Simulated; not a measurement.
Consider the following.

```xyz
5
Lattice="6.2116 0.0000 0.0000 0.0000 6.2116 0.0000 0.0000 0.0000 6.9818" Properties=species:S:1:pos:R:3 pbc="T T T"
Cs     0.0000     0.0000     0.0000
Sn     3.1058     3.1058     3.4909
I      0.0000     3.1058     3.4909
I      3.1058     3.1058     0.0000
I      3.1058     0.0000     3.4909
```

No spin polarisation.

Computed with PBE, PAW, 420 eV (no spin-orbit coupling), earlier PAW set. Settings: 6×6×6 k-points, 0.05 eV Fermi–Dirac smearing.

Q: Estimate the gap character.

A: Direct at A.

Q: What band gap does the calculation give?

A: 0.32 eV.

Q: Predict the electron mass.

A: 0.062 mₑ along z, 0.62 mₑ across (at R).

Q: Predict the hole mass.

A: 0.11 mₑ along z, 0.065 mₑ across (at R).

Spin-orbit coupling, missing from the scalar runs, can matter with I. Load acts through the strain it causes; cell and atoms are relaxed under it. Effective masses come from finite differences of ±0.01 Å⁻¹. Beyond what the load breaks, stability against distortions was not tested. The cell was made from CsSnI₃ in the cubic perovskite structure (space group Pm-3m, No. 221) by this change: uniaxial stress, 2 GPa tension along z. Many cubic perovskites are stable only at high temperature; tilts and polar distortions were not tested.
